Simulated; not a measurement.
# CaF2: point defects

Base system: an 18-atom supercell of CaF$_{2}$ in the fluorite structure (space group Fm-3m, No. 225) at its relaxed geometry.

```xyz
18
Lattice="2.7103 5.4206 2.7103 2.7103 -5.4206 2.7103 5.4206 2.7103 -2.7103" Properties=species:S:1:pos:R:3 pbc="T T T"
Ca     5.4206     0.0000     0.0000
Ca     0.0000     0.0000     0.0000
Ca     2.7103     2.7103     0.0000
Ca     5.4206     5.4206     0.0000
Ca     8.1309     2.7103     0.0000
Ca     5.4206     2.7103     2.7103
F      6.7757     1.3551     1.3551
F      6.7757     4.0654    -1.3551
F      4.0654     4.0654     1.3551
F      4.0654     1.3551    -1.3551
F      9.4860     4.0654     1.3551
F      4.0654    -1.3551     1.3551
F      6.7757    -1.3551     1.3551
F      6.7757     1.3551    -1.3551
F      4.0654     1.3551     1.3551
F      6.7757     4.0654     1.3551
F      9.4860     1.3551     1.3551
F      6.7757     1.3551     4.0654
```

One neutral defect a cell, atoms relaxed at fixed cell.

All numbers come from DFT with PBEsol, PAW potentials and a 420 eV plane-wave cutoff, scalar-relativistic without spin-orbit coupling.

```csv
change,gap of the supercell,pressure,total moment of the cell
perfect supercell,7.25 eV,0.0 GPa,–
"Ba on a Ca site, symmetric start",7.41 eV,6.6 GPa,0.0 μB
"Ca on a F site (antisite), symmetric start",zero,7.8 GPa,1.0 μB
"Be on a Ca site, symmetric start",6.26 eV,-0.6 GPa,0.0 μB
"F interstitial (started 1.89 Å from the nearest host atom), start without symmetry",0.23 eV,2.3 GPa,1.0 μB
"Li interstitial (started 2.35 Å from the nearest host atom), symmetric start",0.20 eV,2.7 GPa,1.0 μB
```

Other spin states of the defects were not ruled out. The cell is small, so the values are those of an ordered compound at a high defect concentration; dilute-limit values will differ. A case with no gap was solved on a k-mesh chosen for an insulator, which is coarse for it. The F interstitial started off any symmetric site (P1) and relaxed to P-1. The other defects started on symmetric sites and kept their symmetry, so they may sit on a saddle. Ba and Be on a Ca site were started with small moments and ended non-magnetic. Where the two band edges lie in opposite spin channels, the gap is a spin-flip gap.
